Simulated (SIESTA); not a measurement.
SIESTA run on ZnTe (R3m, 2 atoms in the cell): self-consistent single point.

Method of the run: GGA PBE, numerical atomic orbitals DZP, PseudoDojo PBE standard norm-conserving potentials (rewritten from UPF to PSML) (SIESTA).

The change in words: lattice scaled by 0.98; kgrid.MonkhorstPack: 6 6 6 → 8 8 8. Reference geometry:
```
CELL_PARAMETERS angstrom
      0.00000     3.04085     3.04085
      3.04085     0.00000     3.04085
      3.04085     3.04085     0.00000
ATOMIC_POSITIONS crystal
  Zn 0.00475 0.00475 0.00475
  Te 0.25000 0.25000 0.25000
```

Reference input (self-consistent single point, DFT, GGA PBE, numerical atomic orbitals DZP, PseudoDojo PBE standard norm-conserving potentials (rewritten from UPF to PSML)): XC.functional = GGA; XC.authors = PBE; potentials = PseudoDojo PBE standard; PAO.BasisSize = DZP; PAO.EnergyShift = 0.005 Ry; MeshCutoff = 400 Ry; kgrid.MonkhorstPack = 6 6 6; OccupationFunction = FD; ElectronicTemperature = 0.05 eV; MaxSCFIterations = 150; SCF.Mixer.Method = Broyden; SCF.Mixer.Weight = 0.1. This run's input differs from it in these lines:

```diff
@@ -10,7 +10,7 @@
 %endblock ChemicalSpeciesLabel
-LatticeConstant              4.300411 Ang
+LatticeConstant              4.214403 Ang
 %block LatticeVectors
-     0.000000000    0.707106832    0.707106832
-     0.707106832    0.000000000    0.707106832
-     0.707106832    0.707106832    0.000000000
+     0.000000000    0.707106795    0.707106795
+     0.707106795    0.000000000    0.707106795
+     0.707106795    0.707106795    0.000000000
 %endblock LatticeVectors
@@ -18,4 +18,4 @@
 %block AtomicCoordinatesAndAtomicSpecies
-     0.028869830    0.028869830    0.028869830  1
-     1.520425000    1.520425000    1.520425000  2
+     0.028292433    0.028292433    0.028292433  1
+     1.490016500    1.490016500    1.490016500  2
 %endblock AtomicCoordinatesAndAtomicSpecies
@@ -28,5 +28,5 @@
 %block kgrid.MonkhorstPack
-    6   0   0  0.0
-    0   6   0  0.0
-    0   0   6  0.0
+    8   0   0  0.0
+    0   8   0  0.0
+    0   0   8  0.0
 %endblock kgrid.MonkhorstPack
```

The program printed (abridged):

```
        iscf     Eharris(eV)        E_KS(eV)     FreeEng(eV)     dDmax    Ef(eV) dHmax(eV)
   scf:    1    -8491.145361    -8522.972179    -8522.972183  1.344327 -0.702422 32.425152
   scf:    2    -8541.438673    -8533.138607    -8533.138607  0.211898 -1.426649 19.708749
   scf:    3    -8540.725740    -8537.681993    -8537.681993  0.365176 -1.943245  6.187347
   scf:    4    -8538.174845    -8537.946250    -8537.946250  0.068776 -2.021532  3.872752
   scf:    5    -8537.847293    -8537.897751    -8537.897751  0.018613 -2.055622  4.401874
   [... 4 lines left out ...]
   scf:   10    -8538.112618    -8538.112319    -8538.112319  0.007216 -2.328135  0.018512
   scf:   11    -8538.112324    -8538.112322    -8538.112322  0.000815 -2.331879  0.001928
   scf:   12    -8538.112322    -8538.112322    -8538.112322  0.000029 -2.331687  0.001121
   scf:   13    -8538.112322    -8538.112322    -8538.112322  0.000019 -2.331660  0.000998
SCF Convergence by DM+H criterion
max |DM_out - DM_in|         :     0.0000190374
max |H_out - H_in|      (eV) :     0.0009976266
SCF cycle converged after 13 iterations

Using DM_out to compute the final energy and forces

siesta: E_KS(eV) =            -8538.1123

siesta: E_KS - E_eggbox =     -8538.1123

siesta: Atomic forces (eV/Ang):
     1   -0.225724   -0.225724   -0.225724
     2    0.225398    0.225398    0.225399
   Tot   -0.000326   -0.000326   -0.000326
   Max    0.225724
   Res    0.225561    sqrt( Sum f_i^2 / 3N )
   Max    0.225724    constrained

Stress tensor Voigt[x,y,z,yz,xz,xy] (kbar):      -61.23      -61.23      -61.23       -8.69       -8.69       -8.69
(Free)E + p*V (eV/cell)    -8536.0896
Target enthalpy (eV/cell)    -8538.1123

siesta: Program's energy decomposition (eV):
siesta: FreeEng =     -8538.112322

   [... lines left out ...]
siesta: Cell volume =         52.928942 Ang**3
siesta:          61.22819912         51.24781714  kBar
   [... lines left out ...]
               5dxz    5dx2-y2
   2 16.522   1.551   0.141   1.462   1.462   1.462   0.009   0.009   0.009
              2.001   2.001   2.002   2.001   2.002   0.117   0.117   0.030

              0.117   0.030

mulliken: Qtot =       36.000

Mulliken Atomic Populations:
Atom #   charge [q] valence [e]  Species
     1     0.521832   19.478168  Zn
     2    -0.521832   16.521832  Te
 Total    -0.000000
```

The run converged in 13 iterations. Against the reference run the free energy rises by 40.5 meV/atom, the pressure goes from 2.57 to 6.12 GPa, the largest force goes from 0.327 to 0.391 eV/Å and the gap on the mesh goes from 1.393 to 1.755 eV.

The starting cell has typed, rounded lattice constants, without a prior relaxation at this level. Its lattice was rescaled by up to half a per cent. One atom was moved a little off its site on purpose. For this run, on top of that: lattice scaled by 0.98. Spin-orbit coupling is off. Values carry the incompleteness of an atom-centred basis. With a pressure of about 6 GPa the cell is away from its equilibrium volume at this level.

Cost on one core of a shared machine: roughly 30 s.
